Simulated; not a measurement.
The reference is BeSe in the zinc blende structure (space group F-43m, No. 216; a = 5.129 Å).

It is then changed as follows: full substitution Be → Mg; the structure is relaxed again.

Levels (PAW): PBEsol (420 eV, no spin-orbit coupling); r2SCAN (500 eV, spin-orbit coupling left out); HSE06 (420 eV, spin-orbit coupling left out).

One geometry, relaxed with PBEsol, under each level:

Notes on the quantities. hole mass: degenerate bands, along [100].

```json
[
 {"level": "PBEsol", "band gap": "2.52 eV", "lowest conduction level above the VBM at special points": "Γ 2.52 eV; X 3.29 eV; L 4.15 eV; U 4.19 eV", "electron mass": "0.18 mₑ (at Γ)", "hole mass": "0.22, 1.2, 1.2 mₑ (at Γ)", "pressure": "0.01 GPa"},
 {"level": "r2SCAN", "band gap": "3.36 eV", "lowest conduction level above the VBM at special points": "Γ 3.36 eV; X 3.89 eV; L 4.94 eV; U 4.81 eV", "electron mass": "0.21 mₑ (at Γ)", "hole mass": "0.27, 1.2, 1.2 mₑ (at Γ)", "pressure": "0.26 GPa"},
 {"level": "HSE06", "band gap": "3.64 eV", "lowest conduction level above the VBM at special points": "Γ 3.64 eV; X 4.30 eV; L 5.26 eV", "electron mass": "–", "hole mass": "–", "pressure": "–"}
]
```

Single points use the geometry relaxed with PBEsol. Their cutoffs differ, which shifts pressures a little. Effective masses come from finite differences of ±0.01 Å⁻¹. Whether these cells are dynamically stable was not tested. For MgSe in this form, whether it has been made was not checked. This is not the structure that MgSe has at room temperature and ambient pressure.
